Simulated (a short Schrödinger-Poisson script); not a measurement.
**Symmetric double-gate stack, SiO2 on p-type Si(100)**

Structure: symmetric double-gate stack, SiO2 on p-type Si(100), at 400 K.

| layer | material | thickness (nm) | Na (cm⁻³) |
|---|---|---|---|
| 1 | SiO2 | 3.7 | - |
| 2 | Si | 4 | 1e16 |
| 3 | SiO2 | 3.7 | - |

Constants are typed, rounded textbook-type inputs, not results; the design itself was drawn at random and stands for no fabricated device. SiO2: permittivity 3.9, conduction-band edge (eV) 3.15, gap (eV) 9, electron mass (mₑ) 0.5. Si: permittivity 11.7, conduction-band edge (eV) 0, gap (eV) 1.124, Nv at 300 K (cm⁻³) 3.1e19.

Channel valleys (confinement mass, in-plane density-of-states mass, number): Δ2 0.916, 0.19, 2; Δ4 0.19, 0.417, 4. At the gates, both at one voltage, the conduction-band edge of layer 1 lies 3.37 eV − eVg above the Fermi level of the channel. Gaps are held at their typed values at every temperature. Mesh 0.03 nm at interfaces.

Solved with a short Schrödinger-Poisson script written for these runs: 1D Poisson equation in equilibrium, electrons quantum, Hartree (BenDaniel-Duke, 12 states a valley, the channel's in-plane mass for all, wave functions free to enter the dielectric), parabolic valleys, classical holes, full ionisation, no traps, pinning or gate leakage.

```
Vg (V)  electrons (cm⁻²)  C (μF/cm²)  Δ2 E0 (meV)  Δ2 E1 (meV)  Δ4 E0 (meV)  Δ4 E1 (meV)
------  ----------------  ----------  -----------  -----------  -----------  -----------
-0.3              1.42e6     < 0.003        544.0        614.7        606.0        865.9
-0.15             1.10e8     < 0.003        394.0        464.8        456.0        716.0
0                 8.38e9      0.0386        244.8        315.5        306.8        566.7
0.15             2.95e11       0.760        121.8        192.0        183.7        442.9
0.3              1.33e12        1.33         69.2        137.5        130.7        387.5
0.45             2.66e12        1.49         44.5        110.3        105.3        359.2
0.6              4.09e12        1.56         28.8         92.2         89.2        339.8
0.75             5.57e12        1.60         17.4         78.3         77.2        324.8
0.9              7.08e12        1.62          8.4         66.8         67.8        312.2
1.05             8.61e12        1.64          0.9         57.0         59.9        301.3
1.2              1.01e13        1.65         -5.5         48.3         53.2        291.6
1.35             1.17e13        1.66        -11.1         40.5         47.3        282.7
1.5              1.33e13        1.67        -16.1         33.4         42.1        274.6
1.65             1.48e13        1.68        -20.6         26.8         37.4        267.1
1.8              1.64e13        1.69        -24.8         20.6         33.1        260.1
1.95             1.80e13        1.69        -28.7         14.8         29.1        253.4
2.1              1.96e13        1.70        -32.4          9.3         25.5        247.1
2.25             2.12e13        1.70        -35.8          4.1         22.1        241.2
2.4              2.28e13        1.70        -39.1         -0.9         18.9        235.5
```

Gate voltages with under 1e6 electrons/cm² are left out.

Subbands count from the Fermi level. The capacitance is that of both gates.
